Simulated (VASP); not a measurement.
## MgO: stress against strain

MgO (rock salt, Fm-3m, 9.575 Å³/atom and stress up to 0.24 GPa in the relaxed cell, cube axes along x, y and z) under an equal strain ε along x and y, with z held. PBE in VASP (plane waves, PAW), 600 eV, 12×12×12 Γ-centred mesh, Gaussian smearing 0.05 eV; ions are relaxed, or left where forces stay under 0.02 eV/Å, within the symmetry of each cell. Stress is positive for a compressed cell.

Here s stands for strain and y for stress xx.

| strain (%) | stress xx (GPa) |
|---|---|
| -1.50 | 5.80 |
| -1.00 | 3.65 |
| -0.50 | 1.64 |
| 0.00 | -0.24 |
| 0.50 | -2.00 |
| 1.00 | -3.65 |
| 1.50 | -5.20 |
| 3.00 | ? |

The 7 complete rows are fitted with a straight line, y against s. Means: s 0, y 0.000. About the means, the sum of products is -25.620 and the sum of squares of s is 7.0000; the slope is their ratio. Least squares gives y = 0.000 - 3.6600·s. Residuals (row less fit): 0.310, -0.010, -0.190, -0.240, -0.170, 0.010, 0.290; standard error 0.246 (degrees of freedom: 5). The slope gives the elastic constants C11 + C12 = 366 ± 9 GPa (± standard error of the fit, which holds the terms cut off).

Q: What does the fit predict for y at s = 3.00, and how far is the calculated value from it?

A: y = 0.000 - 3.6600 × 3.0 = -10.980 GPa. The calculation gives -9.24 GPa, 1.740 GPa above the prediction (11.6 % of the range of y in the table). The row lies outside the fitted rows, so this is an extrapolation. From the scatter of the fitted rows alone, a prediction at this place has a standard error of 0.384 GPa, so the miss is 4.5 times that.

A polynomial of degree 2 through the 12 other runs of the series gives -9.10 there, so most of the miss is curvature that the fit leaves out. Rows are the converged runs of the series near zero and its far end, less any whose ions stayed unrelaxed beside relaxed ones; series whose fitted rows scatter by over a few per cent of the range, as at a crossing or softening among them, aren't shown in this form. Most that stay on the fit to the last digits aren't either.
